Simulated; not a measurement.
# (ScN)7/(ZrN)7 rock salt (110) superlattice on ScN

A (110) superlattice of 7 layers of ScN and 7 of ZrN (both in the rock salt type), in-plane lattice that of ScN; the cell holds Sc7N14Zr7.

Method: PBE (plane waves to 420 eV, PAW). No spin–orbit coupling. Its k-point mesh 12×8×2, Fermi–Dirac width 0.05 eV.

| Quantity | Value |
|---|---|
| period | 22.68 Å |
| in-plane lattice vector | 3.190 Å |

```yaml
crystal:
  lattice:
    - [3.19008, 0.00000, 0.00000]
    - [0.00000, 4.51134, 0.00000]
    - [0.00000, 0.00000, 22.67870]
  atoms:
    - { symbol: Sc, position: [0.00000, 0.00000, 0.00193] }
    - { symbol: N, position: [0.00000, 0.50000, 0.99903] }
    - { symbol: Sc, position: [0.50000, 0.50000, 0.07179] }
    - { symbol: N, position: [0.50000, 0.00000, 0.06980] }
    - { symbol: Sc, position: [0.00000, 0.00000, 0.14136] }
    - { symbol: N, position: [0.00000, 0.50000, 0.14045] }
    - { symbol: Sc, position: [0.50000, 0.50000, 0.21111] }
    - { symbol: N, position: [0.50000, 0.00000, 0.21111] }
    - { symbol: Sc, position: [0.00000, 0.00000, 0.28086] }
    - { symbol: N, position: [0.00000, 0.50000, 0.28177] }
    - { symbol: Sc, position: [0.50000, 0.50000, 0.35043] }
    - { symbol: N, position: [0.50000, 0.00000, 0.35242] }
    - { symbol: Sc, position: [0.00000, 0.00000, 0.42029] }
    - { symbol: N, position: [0.00000, 0.50000, 0.42319] }
    - { symbol: Zr, position: [0.50000, 0.50000, 0.49324] }
    - { symbol: N, position: [0.50000, 0.00000, 0.49318] }
    - { symbol: Zr, position: [0.00000, 0.00000, 0.56613] }
    - { symbol: N, position: [0.00000, 0.50000, 0.56560] }
    - { symbol: Zr, position: [0.50000, 0.50000, 0.63792] }
    - { symbol: N, position: [0.50000, 0.00000, 0.63864] }
    - { symbol: Zr, position: [0.00000, 0.00000, 0.71111] }
    - { symbol: N, position: [0.00000, 0.50000, 0.71111] }
    - { symbol: Zr, position: [0.50000, 0.50000, 0.78429] }
    - { symbol: N, position: [0.50000, 0.00000, 0.78358] }
    - { symbol: Zr, position: [0.00000, 0.00000, 0.85609] }
    - { symbol: N, position: [0.00000, 0.50000, 0.85662] }
    - { symbol: Zr, position: [0.50000, 0.50000, 0.92898] }
    - { symbol: N, position: [0.50000, 0.00000, 0.92904] }
```
